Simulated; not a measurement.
Computed paths: Ag-vacancy pair in fcc Cu, neutral cell

System: Ag-vacancy pair (Ag on one host Cu site, one Cu site vacant) in fcc Cu (neutral cell). These are PBE, PAW (plane waves to 420 eV) values and carry that method's errors.

32-site cell at the relaxed PBE lattice, a 3×3×3 k-point mesh shifted by half a step, smearing 0.10 eV, spin-restricted, no finite-size correction. Energies are static. Forms of the defect that were not tried may lie lower.

Barriers: single points on a 5×5×5 k-point mesh shifted by half a step at the bands' geometries.

```tsv
Route	Start site over the lowest site run (eV)	Hop (Å)	Forward barrier (eV)	Backward barrier (eV)	Neighbours at the start	Neighbours at the saddle	Saddle order	Forward, on the band's own sampling (eV)
the Ag atom itself jumps into the vacancy (Ag-vacancy distance between ideal sites 2.57 Å throughout)	0.00	2.28	0.60	0.60	4 Cu at 2.58, 2 Cu at 2.62, 4 Cu at 2.67, Cu at 2.72 Å	4 Cu at 2.47, 4 Cu at 2.83 Å	not checked, on a symmetry element	0.60
one Cu atom jumps into the vacancy from a nearby Cu site (Ag-vacancy distance between ideal sites 2.57 → 4.45 Å)	0.00	2.46	0.73	0.62	Cu at 2.52, 2 Cu at 2.53, 2 Cu at 2.54, 2 Cu at 2.56, 3 Cu at 2.58, Cu at 2.58 Å	4 Cu at 2.37, Cu at 2.75, Cu at 2.77, Cu at 2.81, Cu at 2.84 Å	not checked	0.74
one Cu atom jumps into the vacancy from a nearby Cu site (Ag-vacancy distance between ideal sites 2.57 → 5.13 Å)	0.00	2.42	0.74	0.65	2 Cu at 2.51, 4 Cu at 2.53, 4 Cu at 2.58, Cu at 2.58 Å	4 Cu at 2.36, 2 Cu at 2.74, 2 Cu at 2.79 Å	not checked, on a symmetry element	0.75
one Cu atom jumps into the vacancy from a nearby Cu site (Ag-vacancy distance between ideal sites 2.57 → 3.63 Å)	0.00	2.50	0.77	0.61	2 Cu at 2.54, 3 Cu at 2.56, 3 Cu at 2.58, 2 Cu at 2.58, Cu at 2.60 Å	Ag at 2.76; 2 Cu at 2.36, 2 Cu at 2.40, Cu at 2.73, Cu at 2.76, Cu at 2.89 Å	not checked, on a symmetry element	0.78
```

Paths come from nudged elastic bands with a climbing image. Of the routes that converged and passed our checks, the lowest saddle point lies 0.60 eV above the lowest of the sites run (the Ag atom itself jumps into the vacancy (Ag-vacancy distance between ideal sites 2.57 Å throughout)); other sites, such as split forms, and other routes may lie lower. A band can be held on a symmetry element, so unchecked saddle points there may be too high.

The whole set of runs took around 9 core-hours (rough).
